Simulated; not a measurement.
```
CELL_PARAMETERS angstrom
      6.99971     0.00000     0.00000
      0.00000     6.64291     0.00000
      0.00000     0.00000    28.19864
ATOMIC_POSITIONS crystal
  Al 0.99968 0.98746 0.00191
  As 0.99466 0.35772 0.00081
  Al 0.66698 0.48746 0.00191
  As 0.67200 0.85772 0.00081
  Al 0.50728 0.97998 0.07231
  As 0.49355 0.35506 0.07165
  Al 0.15939 0.47998 0.07231
  As 0.17312 0.85506 0.07165
  Al 0.00295 0.98122 0.14341
  As 0.99695 0.35571 0.14425
  Al 0.66371 0.48122 0.14341
  As 0.66971 0.85571 0.14425
  Al 0.50198 0.98170 0.21546
  As 0.49786 0.35617 0.21546
  Al 0.16469 0.48170 0.21546
  As 0.16881 0.85617 0.21546
  Al 0.00295 0.98122 0.28750
  As 0.99695 0.35571 0.28666
  Al 0.66371 0.48122 0.28750
  As 0.66971 0.85571 0.28666
  Al 0.50728 0.97998 0.35860
  As 0.49355 0.35506 0.35926
  Al 0.15939 0.47998 0.35860
  As 0.17312 0.85506 0.35926
  Al 0.99968 0.98746 0.42900
  As 0.99466 0.35772 0.43010
  Al 0.66698 0.48746 0.42900
  As 0.67200 0.85772 0.43010
  Mg 0.49540 0.01406 0.50127
  S  0.50957 0.39130 0.50002
  Mg 0.17127 0.51406 0.50127
  S  0.15710 0.89130 0.50002
  Mg 0.99250 0.02103 0.57236
  S  0.00544 0.39473 0.57365
  Mg 0.67417 0.52103 0.57236
  S  0.66123 0.89473 0.57365
  Mg 0.49669 0.02108 0.64462
  S  0.50266 0.39611 0.64359
  Mg 0.16998 0.52108 0.64462
  S  0.16400 0.89611 0.64359
  Mg 0.99821 0.01999 0.71546
  S  0.00132 0.39522 0.71546
  Mg 0.66846 0.51999 0.71546
  S  0.66535 0.89522 0.71546
  Mg 0.49669 0.02108 0.78629
  S  0.50266 0.39611 0.78732
  Mg 0.16998 0.52108 0.78629
  S  0.16400 0.89611 0.78732
  Mg 0.99250 0.02103 0.85855
  S  0.00544 0.39473 0.85726
  Mg 0.67417 0.52103 0.85855
  S  0.66123 0.89473 0.85726
  Mg 0.49540 0.01406 0.92964
  S  0.50957 0.39130 0.93089
  Mg 0.17127 0.51406 0.92964
  S  0.15710 0.89130 0.93089
```

Methods: PBE (plane waves to 420 eV, PAW); HSE06 (plane waves to 420 eV, PAW). Geometries and values that name no level are of the first. Scalar-relativistic, without spin–orbit coupling; PBE gaps are too small against experiment. Its k-point mesh 4×4×1, Fermi–Dirac width 0.01 eV. HSE06 ran on meshes of its own (3×3×5); its edges and gaps are taken over the mesh and over extra points off it, mostly where PBE has its edges.

Question: This cell holds two materials in layers. Name them, and give its gap and band alignment.

Answer: A (11-20) superlattice of 7 layers of AlAs and 7 of MgS (both in the wurtzite type), in-plane lattice that of AlAs; the cell holds Al14As14Mg14S14 (AlAs and MgS held in this type, which need not be the stable form). Offsets are the edge of MgS less that of AlAs.
- strain of bulk MgS held on this lattice, in plane and along the normal = -0.33 and +2.31 %, then -0.87 %
- PBE gap of the superlattice over the mesh and listed points off it = 1.63 eV
- valence offset, MgS less AlAs (PBE) = -2.01 eV
- valence offset, MgS less AlAs (HSE06 edges on the PBE line-up) = -2.32 eV
